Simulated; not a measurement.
An input for silicene on silicene on silicene on silicene (facing Si atop Si, held by symmetry; silicene a predicted or substrate-bound sheet, here free):

Input:
```yaml
crystal:
  lattice:
    - [3.847083429, 0.0, 0.0]
    - [-1.923541714, 3.331671981, 0.0]
    - [0.0, 0.0, 29.81]
  atoms:
    - { symbol: Si, position: [0.3333333, 0.6666667, 0.3019121] }
    - { symbol: Si, position: [0.6666667, 0.3333333, 0.3166723] }
    - { symbol: Si, position: [0.6666667, 0.3333333, 0.4290507] }
    - { symbol: Si, position: [0.0, 0.0, 0.4438108] }
    - { symbol: Si, position: [0.0, 1.0, 0.5561892] }
    - { symbol: Si, position: [0.3333333, 0.6666667, 0.5709493] }
    - { symbol: Si, position: [0.3333333, 0.6666667, 0.6833277] }
    - { symbol: Si, position: [0.6666667, 0.3333333, 0.6980879] }
  symmetry: { detect: true }
basis:
  ecutwfc: 420
  ecutrho_ratio: 4
  xc_grid: 2
kpoints:
  mp_grid: { grid: [12, 12, 1] }
hamiltonian:
  xc: pbe
  dispersion: d3bj
  pseudopotentials: { kind: paw }
scf:
  n_extra_bands: 14
  occupations: { method: fermi_dirac, width: 0.05 }
output:
  forces: true
  eigenstates:
    kpoints:
      - [0.0, 0.0, 0]
      - [0.333333, 0.333333, 0]
      - [-0.5, 0.0, 0]
      - [0.166667, 0.166667, 0]
    e_range: [-3, 3.5]
    localisation: true
efield:
  axis: 3
  dipole_correction: true
relax:
  f_tol: 0.012
  max_steps: 80
```

The numbers are results of PBE+D3(BJ) (plane waves to 420 eV, PAW), not measurements. Scalar-relativistic, without spin–orbit coupling or spin polarisation. The cell is held fixed and only the atoms relax. Its k-point mesh 12×12×1, Fermi–Dirac width 0.05 eV. A dipole correction is on.

Write the closing report of this run, without the band table and long remarks, to eight decimals at most.


```
SCF converged after 3 iterations
Free energy (F): -5086.235665 eV
Harris-Foulkes:  -5086.235665 eV  (|F-HF|=3.08e-8)
Internal energy: -5086.182748 eV  (E = F + TS)
E sigma→0 (E₀):  -5086.209207 eV
Entropy (-TS):   -0.052917 eV (-6.615 meV/atom)
Fermi energy:    -0.050671 eV
Dipole field:    D = -0.000001 V/Å  (p = -0.000002 e·Å, saw-weighted, corrected)
Work function:   Φ+ = 4.6545 eV   Φ− = 4.6545 eV
Levels:          The Fermi level and band energies are counted from a zero that moves with the ramp; work functions are not
--- Per-component energies (eV) ---
  E_band       = -163.235024
  E_kinetic    = 320.402475
  E_local      = -12757.578790  (includes V_loc(G=0)·N_el)
  E_nonlocal   = 208.698594
  E_hartree    = 6227.949337
  E_xc         = -439.739332
  E_vxc        = -371.378118  (∫ρ·V_xc dr)
  E_paw        = -4101.774117  (= ΣΔE_a)
  E_vpaw       = -19.300727  (= ΣTr[D̂ρ^β])
  E_aug_tail   = 0.000050  (compensation charges beyond the density's cutoff)
  E_efield     = 0.000000  (sawtooth field / dipole correction)
  E_vefield    = 0.000000  (∫n·V_field dr)
  E_ewald      = 5458.135325
  E_disp       = -2.276290  (pairwise vdW)
  E_smearing   = -0.052917  (= −TS)
  E_closure    = 0.000000  (closes the sum)
  Σ components = -5086.235665   (vs F -5086.235665, Δ=0.00e0)
--- Forces (eV/Å), atoms counted from 1 ---
  atom   1  Si     0.00000000     0.00000000    -0.00269312
  atom   2  Si    0.00000000    0.00000000     0.00398095
  atom   3  Si    0.00000000     0.00000000    -0.00611136
  atom   4  Si     0.00000000    0.00000000     0.00426462
  atom   5  Si     0.00000000     0.00000000    -0.00426540
  atom   6  Si     0.00000000    0.00000000     0.00611078
  atom   7  Si     0.00000000     0.00000000    -0.00397853
  atom   8  Si    0.00000000    0.00000000     0.00269220
  max |Σ_I F_I| component: 1.30e-7 eV/Å
--- Relaxed structure (10 steps of the walk, 10 accepted, 0 SCFs on fresh bases) ---
  F+E_penalty+E_count = -5086.23566512 eV   max|allowed force component| = 6.111e-3 eV/Å
  atoms:
    - { symbol: Si, position: [0.33333333, 0.66666667, 0.33372555] }
    - { symbol: Si, position: [0.66666667, 0.33333333, 0.35535303] }
    - { symbol: Si, position: [0.66666667, 0.33333333, 0.43506467] }
    - { symbol: Si, position: [0.0, 0.0, 0.46052222] }
    - { symbol: Si, position: [0.0, 1.0, 0.53947779] }
    - { symbol: Si, position: [0.33333333, 0.66666667, 0.56493533] }
    - { symbol: Si, position: [0.33333333, 0.66666667, 0.64464696] }
    - { symbol: Si, position: [0.66666667, 0.33333333, 0.66627446] }
```

The sheets have bonded to one another: facing Si atoms end at bonding distance. The relaxed stack is thus a thin diamond-like silicon film with bare, unreconstructed faces, no longer a stack of separate silicene sheets, and the work function is that of this film.

Cost: around 60 core-seconds (rough).
